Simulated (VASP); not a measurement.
# GaN: energy against strain

GaN (zinc blende, F-43m, 11.776 Å³/atom and stress up to 0.24 GPa in the relaxed cell, cube axes along x, y and z) under an equal strain ε along x and y, with z held. PBE in VASP (plane waves, PAW), 600 eV, 12×12×12 Γ-centred mesh, Gaussian smearing 0.05 eV; ions are relaxed, or left where forces stay under 0.02 eV/Å, within the symmetry of each cell.

Here s stands for strain and y for E less E0.

| strain (%) | E less E0 (meV/atom) |
|---|---|
| -1.50 | 6.50 |
| -1.00 | 2.85 |
| -0.50 | 0.71 |
| 0.00 | 0.00 |
| 0.50 | 0.70 |
| 1.00 | 2.75 |
| 1.50 | 6.10 |
| 3.00 | ? |

Fit y of the 7 rows that show it with a parabola. Least squares gives y = 0.003 - 0.1007·s + 2.7986·s². Residuals (row less fit): 0.049, -0.052, -0.043, -0.003, 0.048, 0.049, -0.049; standard error 0.059 (degrees of freedom: 4). Twice the quadratic coefficient over the volume, 2 × 2.7986 meV × 10⁴ × 0.1602 / 11.776 Å³, is the elastic constants 2(C11 + C12) = 762 ± 7 GPa (± standard error of the fit, which holds the terms cut off).

Estimate the missing y (s = 3.00); what did the run itself give?

y = 0.003 - 0.1007 × 3.0 + 2.7986 × 3.0² = 24.888 meV/atom. The calculation gives 23.54 meV/atom, 1.348 meV/atom below the prediction (5.7 % of the range of y in the table). The row lies outside the fitted rows, so this is an extrapolation. From the scatter of the fitted rows alone, a prediction at this place has a standard error of 0.227 meV/atom, so the miss is 5.9 times that.

A polynomial of degree 3 through the 12 other runs of the series gives 23.51 there, so most of the miss is curvature that the fit leaves out. GaN is here a metastable form; wurtzite is the usual one. Rows are the converged runs of the series near zero and its far end; series whose fitted rows scatter by over a few per cent of the range, as at a crossing or softening among them, aren't shown in this form, nor equations of state whose B0' disagrees with the runs' pressures. Most that stay on the fit to the last digits aren't either.
